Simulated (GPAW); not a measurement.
## GPAW on ScB₂ (P6/mmm, 3 atoms in the cell)

The first run did not converge. Several remedies were tried. Method: DFT LDA (Perdew-Wang 92), real-space grid, GPAW PAW datasets LDA (gpaw-data 1.0.1).

Input as run:

```python
from ase import Atoms
from gpaw import GPAW

atoms = Atoms(['Sc', 'B', 'B'],
              cell=[[3.129683, 0.000000, 0.000000],
                    [-1.564841, 2.710385, 0.000000],
                    [0.000000, 0.000000, 3.517723]],
              scaled_positions=[[0.000000, 0.000000, 0.000000],
                                [0.666667, 0.333333, 0.500000],
                                [0.333333, 0.666667, 0.500000]],
              pbc=True)

calc = GPAW(mode='fd',
            h=0.18,
            xc='LDA',
            kpts={'size': (6, 6, 4), 'gamma': True},
            occupations={'name': 'methfessel-paxton', 'width': 0.1, 'order': 0},
            nbands=-11,
            convergence={'density': 1e-05, 'energy': 1e-05},
            symmetry={'symmorphic': False, 'tolerance': 0.0005},
            maxiter=100,
            txt='-')

atoms.calc = calc

energy = atoms.get_potential_energy()
print('Energy (eV):', round(energy, 6))
forces = atoms.get_forces()
print('Forces (eV/Ang):')
print(forces.round(5))
```

Output, abridged:

```
     iter     time        total  log10-change:
                         energy   eigst   dens
iter:   1 --:--:--   -24.077245
iter:   2 --:--:--   -23.855064   -0.01  -1.04
iter:   3 --:--:--   -22.962318   -0.20  -1.08
iter:   4 --:--:--   -22.909780   -0.84  -1.63
iter:   5 --:--:--   -22.924290   -1.09  -1.55
   [... 2 lines left out ...]
iter:   8 --:--:--   -22.900869   -1.99  -2.45
iter:   9 --:--:--   -22.898856   -2.30  -2.27
iter:  10 --:--:--   -22.898403   -2.45  -2.60
iter:  11 --:--:--   -22.898422   -2.53  -3.33
iter:  12 --:--:--   -22.898440c  -2.56  -3.46
iter:  13 --:--:--   -22.898447c  -2.59  -3.46
iter:  14 --:--:--   -22.898450c  -2.62  -4.07
iter:  15 --:--:--   -22.898456c  -2.64  -4.30
   [... lines left out ...]
iter:  98 --:--:--   -22.898529c  -6.28  -7.35c
iter:  99 --:--:--   -22.898529c  -6.33  -7.46c
iter: 100 --:--:--   -22.898529c  -6.38  -7.50c

Did not converge!

Here are some tips:

1) Make sure the geometry and spin-state is physically sound.
2) Use less aggressive density mixing.
3) Solve the eigenvalue problem more accurately at each scf-step.
4) Use a smoother distribution function for the occupation numbers.
5) Try adding more empty states.
6) Use enough k-points.
7) Don't let your structure optimization algorithm take too large steps.
8) Solve the Poisson equation more accurately.
9) Better initial guess for the wave functions.

See details here:

    https://gpaw.readthedocs.io/documentation/convergence.html
Traceback (most recent call last):
   [... frames left out ...]
gpaw.KohnShamConvergenceError: Did not converge!  See text output for help.
```

Task: Which changes of the SCF settings fix it?

Result: This is not unique; one that fits is Convergence came with: eigensolver: default → {name: davidson, niter: 5}.

| change | ending | iterations | free energy, smearing entropy included (the log's energies are extrapolated to zero width) (eV/atom) | net moment (μB/atom) |
|---|---|---|---|---|
| mixer.beta: default → 0.02 | not converged | 100 | – | – |
| eigensolver: default → {name: davidson, niter: 5} | converged | 32 | -7.6344 | – |
| mixer.beta: default → 0.05; mixer.nmaxold: default → 1 | not converged | 100 | – | – |
| mixer.backend: default → fft | not converged | 100 | – | – |
| occupations.name: methfessel-paxton → fermi-dirac; occupations.width: 0.1 eV → 0.2 eV; occupations.order: 0 → default | not converged | 100 | – | – |

The starting cell comes from a database of computed structures (which also holds hypothetical and non-ambient phases and stackings), without a prior relaxation at this level. Its lattice was rescaled by up to half a per cent.
